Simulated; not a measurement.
**SiH3 on the 1x1 (0001) surface of hcp Ru, one in a 2x2 cell, started at the site 'hollow Ru-Ru-Ru'**

All values below come from r2SCAN, at the PBE geometry (plane waves to 500 eV, PAW).

Slab: 20 atoms, 6.3 Å thick at the start under the adsorbate (thin: gaps and levels are the slab's own); k 6x6x1, smearing 0.1 eV, dipole-corrected; single point; on the structure that PBE left under its start's symmetry; no spin, no spin-orbit, no U, no dispersion correction. At the end it is bonded to 3 Ru. In PBE this state lies 0.05 eV over the lowest of the starts that converged ('hollow Ru-Ru-Ru over Ru at depth 2.1 Å').

- adsorption energy against SiH4(g) − ½ H2(g) at the same level = -38.7 kcal/mol
- work function of the top face = 4.92 eV
- change of the work function = -0.084 eV
- change of the step from the bottom to the top vacuum level, against the clean slab = -0.082 eV
- height of the binding atom over the mean of the host atoms within 0.3 Å of the top one = 1.919 Å
- nearest host atoms of the binding atom = Ru at 2.49 Å, Ru at 2.49 Å, Ru at 2.49 Å
- cost = roughly 2.2 core-minutes

A negative adsorption energy means that the adsorbate is more stable on the surface than in its reference.
